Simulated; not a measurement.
## Si on the (0001) surface of wurtzite GaN (2x2 with 3 H on 4 top atoms; a constructed slab, bottom: 3 H on 4 bottom sites), one in a cell of 36 Å², started at the site 'bridge H-H (span 3.2 Å)'

Host crystal: wurtzite GaN, with a band gap (PBE, scalar-relativistic without spin-orbit coupling).

The numbers are results of PBE (plane waves to 420 eV, PAW), not measurements.

Set-up: 47 atoms, 13.8 Å thick at the start with caps and adatoms under the adsorbate (thin: gaps and levels are the slab's own); mesh 4x4x1; 0.01 eV smearing; dipole correction on; 23 atoms held, the rest relaxed; no symmetry held; spin-polarised, no spin-orbit, no U, no dispersion correction. The starting moment vanished. At the end it is bonded to Ga + 2 H. In PBE this state lies 0.07 eV over the lowest of the starts that converged ('top H #2').

adsorption energy against an atom of silicon: 1.19 eV
gap of the slab on its k-mesh: 1.00 eV
highest filled level below the top vacuum level: 5.43 eV
change of the step from the bottom to the top vacuum level, against the clean slab: -0.39 eV
energy released by relaxation: 2.78 eV
height of the binding atom over the mean of the host atoms within 0.3 Å of the top one: 0.645 Å
magnetic moment of the cell: 0.00 μB
nearest host atoms of the binding atom: H at 1.68 Å, H at 1.68 Å, Ga at 2.54 Å
largest move of a host atom: 0.57 Å
caution: the clean host was not checked against rearrangement in a larger or rattled cell
note: in the relaxation the adsorbate left its starting site by 1.4 Å

A negative adsorption energy means that the adsorbate is more stable on the surface than in its reference.
